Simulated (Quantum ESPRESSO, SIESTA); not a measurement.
A Quantum ESPRESSO input for a self-consistent single point of a (001) slab of AlCo (cut from a parent of space group no. 221; 6 atoms in the cell) (DFT, PBE, plane waves, PSlibrary ultrasoft (PBE) pseudopotentials):

```fortran
&CONTROL
 calculation = 'scf'
 prefix = 'pwscf'
 outdir = './tmp'
 pseudo_dir = './'
 tprnfor = .true.
 tstress = .true.
/
&SYSTEM
 ibrav = 0
 nat = 6
 ntyp = 2
 ecutwfc = 50
 ecutrho = 300
 occupations = 'smearing'
 smearing = 'gaussian'
 degauss = 0.0099958
/
&ELECTRONS
 conv_thr = 1e-10
 mixing_beta = 0.4
/
ATOMIC_SPECIES
Al    26.9815  Al.pbe-n-rrkjus_psl.1.0.0.UPF
Co    58.9332  Co.pbe-n-rrkjus_psl.1.0.0.UPF
ATOMIC_POSITIONS {alat}
Al    0.0000000000    0.0000000000    3.4602720146
Al    0.0000000000    0.0000000000    4.4970559862
Al    0.0000000000    0.0000000000    5.5338484336
Co    0.5000000000    0.5000000000    2.9418715530
Co    0.5000000000    0.5000000000    3.9786640004
Co    0.5000000000    0.5000000000    5.0154479721
K_POINTS {automatic}
12 12 1  0 0 0
CELL_PARAMETERS {bohr}
   5.1388380754     0.0000000000     0.0000000000
   0.0000000000     5.1388380754     0.0000000000
   0.0000000000     0.0000000000    43.5553525834
```

Q: Give the SIESTA input for the same structure, mesh, smearing and functional.

A: This is the input that was run; spellings and numerical settings could be chosen otherwise.

```
# files in the folder: Al.psml Co.psml (PseudoDojo PBE standard)
SystemName  AlCo
SystemLabel siesta

NumberOfAtoms                6
NumberOfSpecies              2
%block ChemicalSpeciesLabel
  1 13 Al
  2 27 Co
%endblock ChemicalSpeciesLabel
LatticeConstant              2.719356 Ang
%block LatticeVectors
     1.000000000    0.000000000    0.000000000
     0.000000000    1.000000000    0.000000000
     0.000000000    0.000000000    8.475719987
%endblock LatticeVectors
AtomicCoordinatesFormat      Fractional
%block AtomicCoordinatesAndAtomicSpecies
     0.000000000    0.000000000    0.408257000  1
     0.000000000    0.000000000    0.530581000  1
     0.000000000    0.000000000    0.652906000  1
     0.500000000    0.500000000    0.347094000  2
     0.500000000    0.500000000    0.469419000  2
     0.500000000    0.500000000    0.591743000  2
%endblock AtomicCoordinatesAndAtomicSpecies

XC.functional                GGA
XC.authors                   PBE
PAO.BasisSize                TZP
PAO.EnergyShift              0.01 Ry
MeshCutoff                   300 Ry
%block kgrid.MonkhorstPack
   12   0   0  0.0
    0  12   0  0.0
    0   0   1  0.0
%endblock kgrid.MonkhorstPack
OccupationFunction           MP
OccupationMPOrder            0
ElectronicTemperature        136.0 meV

MaxSCFIterations             150
SCF.Mixer.Method             Pulay
SCF.Mixer.Weight             0.2
SCF.Mixer.History            6
SCF.DM.Tolerance             1.0E-04
Diag.ParallelOverK           true
WriteForces                  true
```

Basis, cutoffs, solver keys and any potentials are the target program's own. This input uses DFT, GGA PBE, numerical atomic orbitals TZP, PseudoDojo PBE standard norm-conserving potentials (rewritten from UPF to PSML).

The starting cell comes from a database of computed structures (which also holds hypothetical and non-ambient phases and stackings), without a prior relaxation at this level. The slab is cut from that crystal, and its faces are unrelaxed. Its lattice was rescaled in the plane by a random factor within 2.5 % of one. For this run, on top of that: lattice scaled in the plane by 0.98.
